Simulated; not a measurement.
Worked sum: energy of one form of BN over another

Subject: the energy of one form of BN over another. The value is E(A) − E(B), in meV per atom.

A: BN (R3m), 2 atoms in the cell; this is a cell whose start was taken from, or built on, an entry of a structure database, and that this text hasn't matched to a measured one.
```xyz
2
Lattice="-1.2528 2.1699 0.0000 -2.5055 0.0000 0.0000 -1.2528 0.7233 3.2949" Properties=species:S:1:pos:R:3 pbc="T T T"
B     -1.2528     0.7233     3.2918
N     -3.7583     2.1699     3.2890
```

B: BN (P6₃/mmc), 4 atoms in the cell.
```
BN
1.0
    2.50579     0.00000     0.00000
   -1.25289     2.17007     0.00000
    0.00000     0.00000     6.62371
B N
2 2
Cartesian
  0.00000   1.44672   1.65593
  1.25289   0.72336   4.96778
  0.00000   1.44672   4.96778
  1.25289   0.72336   1.65593
```

The program with PAW potentials; structures come from PBE+D3(BJ) relaxations, nuclei static, no net charge. The program runs with its PAW set soft_1. Other levels take these structures. The lattices are those relaxed with PBE+D3(BJ), so at other levels the solids can be strained. A dispersion term (D3(BJ), or D4 for r2SCAN) was computed beside these levels and is taken off wherever the name lacks it.

Total energies of the cells in eV, at zero smearing width. They compare only within one column; the weights balance every element.

| cell | atoms | weight | r2SCAN |
|---|---|---|---|
| A: BN (R3m) | 2 | +2 | -544.12779 |
| B: BN (P6₃/mmc) | 4 | −1 | -1088.25530 |

r2SCAN: 2 × (-544.12779) − (-1088.25530) = 0.000 eV; dividing by 4 atoms gives 0 meV/atom.
